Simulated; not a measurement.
## A computed series for GeS: response to strain

The parent structure is GeS in the GeS type structure (space group Pnma, No. 62; a = 10.661 Å, b = 3.681 Å, c = 4.356 Å; layered, stacked along the Cartesian x axis). Axes: x, y, z lie along a, b, c of the conventional cell.

Strains are applied to the cell and any free atomic positions relax; under biaxial strain the out-of-plane vector relaxes too.

Method: PBE-D3(BJ), no spin-orbit coupling.

Notes on the quantities. pressure: mean of the normal stresses, compression positive.

| variant | width of the top valence band | smallest direct gap | pressure |
|---|---|---|---|
| base | 1.40 eV | 1.26 eV | 0.00 GPa |
| biaxial strain −1.84 %, plane normal [001], relaxed out of plane | 1.56 eV | 1.40 eV | 0.95 GPa |
| biaxial strain +0.18 %, plane normal [001], relaxed out of plane | 1.40 eV | 1.25 eV | -0.09 GPa |
| biaxial strain +1.69 %, plane normal [001], relaxed out of plane | 1.43 eV | 1.18 eV | -0.71 GPa |
| isotropic strain −0.38 % | 1.45 eV | 1.24 eV | 0.73 GPa |
| uniaxial strain ε_yy = +0.51 % | 1.36 eV | 1.30 eV | -0.39 GPa |
| uniaxial strain ε_zz = +2.26 % | 1.43 eV | ? | ? |
| tensor shear ε_yz = −1.11 % | – | 1.26 eV | 0.05 GPa |

Some entries are withheld; estimate them.


- uniaxial strain ε_zz = +2.26 %, smallest direct gap: 1.37 eV
- uniaxial strain ε_zz = +2.26 %, pressure: -1.17 GPa

No phonon test of stability was made. The program warned that a D3 coordination switch lies within reach, so dispersion energies are less smooth here.
